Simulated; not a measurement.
Start of a relaxation of MoTe2 on MoS2 (MoS2 trigonal-prismatic (1H); MoTe2 trigonal-prismatic (1H); layers strained to one cell):

```xyz
48
Lattice="9.4619 0.0000 0.0000 -4.7310 8.1943 0.0000 0.0000 0.0000 27.9400" Properties=species:S:1:pos:R:3 pbc="T T T"
S      1.5770     0.9105     9.0000
S      0.0000     3.6419     9.0000
S     -1.5770     6.3733     9.0000
S      4.7310     0.9105     9.0000
S      3.1540     3.6419     9.0000
S      1.5770     6.3733     9.0000
S      7.8849     0.9105     9.0000
S      6.3080     3.6419     9.0000
S      4.7310     6.3733     9.0000
Mo     0.0000     1.8209    10.5600
Mo    -1.5770     4.5524    10.5600
Mo    -3.1540     7.2838    10.5600
Mo     3.1540     1.8209    10.5600
Mo     1.5770     4.5524    10.5600
Mo     0.0000     7.2838    10.5600
Mo     6.3080     1.8209    10.5600
Mo     4.7310     4.5524    10.5600
Mo     3.1540     7.2838    10.5600
S      1.5770     0.9105    12.1200
S      0.0000     3.6419    12.1200
S     -1.5770     6.3733    12.1200
S      4.7310     0.9105    12.1200
S      3.1540     3.6419    12.1200
S      1.5770     6.3733    12.1200
S      7.8849     0.9105    12.1200
S      6.3080     3.6419    12.1200
S      4.7310     6.3733    12.1200
Te    -2.7034     7.8041    15.3200
Te    -0.6758     1.9510    15.3200
Te     0.0000     5.4629    15.3200
Te     5.4068     0.7804    15.3200
Te     2.7034     3.1216    15.3200
Te     3.3793     6.6335    15.3200
Te     6.0827     4.2922    15.3200
Mo    -2.0276     5.8531    17.1300
Mo     0.0000     0.0000    17.1300
Mo     0.6758     3.5118    17.1300
Mo     1.3517     7.0237    17.1300
Mo     3.3793     1.1706    17.1300
Mo     4.0551     4.6825    17.1300
Mo     6.7585     2.3412    17.1300
Te    -2.7034     7.8041    18.9400
Te    -0.6758     1.9510    18.9400
Te     0.0000     5.4629    18.9400
Te     5.4068     0.7804    18.9400
Te     2.7034     3.1216    18.9400
Te     3.3793     6.6335    18.9400
Te     6.0827     4.2922    18.9400
```

Level of theory: PBE+D3(BJ) (plane waves to 420 eV, PAW). No spin–orbit coupling; the runs are not spin-polarised. Its k-point mesh 4×4×1, Fermi–Dirac width 0.01 eV. A dipole correction is on.

Held fixed: the whole cell; free forces relaxed under 0.02 eV/Å.

Task: What does it relax into, and how much energy is released?

Result: The energy falls by 0.141 eV, and the end has space group P3, which the start had and the run cannot lower; the largest move of an atom within the cell is 0.113 Å (Te34).

```xyz
48
Lattice="9.4619 0.0000 0.0000 -4.7310 8.1943 0.0000 0.0000 0.0000 27.9400" Properties=species:S:1:pos:R:3 pbc="T T T"
S      1.5683     0.9129     8.9323
S      0.0016     3.6417     8.9379
S     -1.5779     6.3720     8.9379
S      4.7228     0.9045     8.9239
S      3.1529     3.6520     8.9239
S      1.5763     6.3748     8.9379
S      7.8872     0.9017     8.9323
S      6.3172     3.6378     8.9239
S      4.7374     6.3797     8.9323
Mo    -0.0057     1.8209    10.5045
Mo    -1.5739     4.5495    10.5031
Mo    -3.1511     7.2888    10.5045
Mo     3.1476     1.8289    10.4877
Mo     1.5780     4.5565    10.5031
Mo    -0.0041     7.2826    10.5031
Mo     6.3043     1.8115    10.4877
Mo     4.7410     4.5539    10.4877
Mo     3.1569     7.2788    10.5045
S      1.5750     0.9242    12.0686
S      0.0032     3.6410    12.0765
S     -1.5794     6.3710    12.0765
S      4.7141     0.9170    12.0479
S      3.1681     3.6532    12.0479
S      1.5762     6.3766    12.0765
S      7.8741     0.9019    12.0686
S      6.3107     3.6240    12.0479
S      4.7439     6.3682    12.0686
Te    -2.6988     7.7935    15.4127
Te    -0.6690     1.9603    15.4127
Te     0.0000     5.4629    15.4167
Te     5.4229     0.7749    15.4316
Te     2.6906     3.1104    15.4316
Te     3.3678     6.6347    15.4127
Te     6.0794     4.3089    15.4316
Mo    -2.0225     5.8575    17.2142
Mo     0.0000     0.0000    17.1985
Mo     0.6695     3.5140    17.2142
Mo     1.3530     7.0171    17.2142
Mo     3.3800     1.1624    17.2072
Mo     4.0477     4.6859    17.2072
Mo     6.7652     2.3459    17.2072
Te    -2.7072     7.8059    18.9976
Te    -0.6755     1.9469    18.9976
Te     0.0000     5.4629    19.0074
Te     5.4104     0.7824    18.9968
Te     2.7034     3.1176    18.9968
Te     3.3827     6.6358    18.9976
Te     6.0792     4.2943    18.9968
```
